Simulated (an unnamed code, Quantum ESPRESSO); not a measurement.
## Black phosphorus (P1, 4 atoms in the cell) computed with different codes at matched settings

Relaxation of cell and atoms.

```
CELL_PARAMETERS angstrom
      1.65500    -5.24000     0.00000
      1.65500     5.24000     0.00000
      0.00000     0.00000     4.38000
ATOMIC_POSITIONS crystal
  P  0.09899 0.89867 0.91784
  P  0.39616 0.60133 0.41118
  P  0.59473 0.38986 0.58512
  P  0.91013 0.11014 0.08587
```

Shared settings, as the unnamed code writes them: kpoints.mp_grid.grid = 5 5 4; scf.occupations.method = fermi_dirac; scf.occupations.width = 0.0015 Ry. Potentials and cutoffs stand in the table.

```
code                                                          model  final volume (Å³/atom)  gap on the mesh (eV)   cutoff
----------------  -------------------------------------------------  ----------------------  --------------------  -------
unnamed                                      PBE, default PAW files                   21.01                 0.443  default
Quantum ESPRESSO  PBE, SSSP 1.1.2 efficiency (PBE) pseudopotentials                   21.00                 0.396    40 Ry
```

Gaps are read on the mesh, which misses the Z point, where the band edges of black phosphorus lie, so they are larger than the true PBE gaps. The two relaxed cells also differ in shear: the layers slid further against each other in the unnamed code's run. The difference between the gaps is therefore not one of the codes alone.

PBE lacks the dispersion that binds the layers, so they end too far apart and the volumes are too large.

The spread over the programs that give each value: final volume within 0.01 Å³/atom; gap on the mesh within 0.047 eV.

The programs treat the finite-basis stress differently while the cell relaxes: the unnamed code adds an estimate of it.

The starting cell has typed, rounded lattice constants, without a prior relaxation at this level. Its atoms were displaced at random from the sites of space group no. 64.

Left out of this page: SIESTA (failed or unconverged).

Keys are those of the unnamed code.
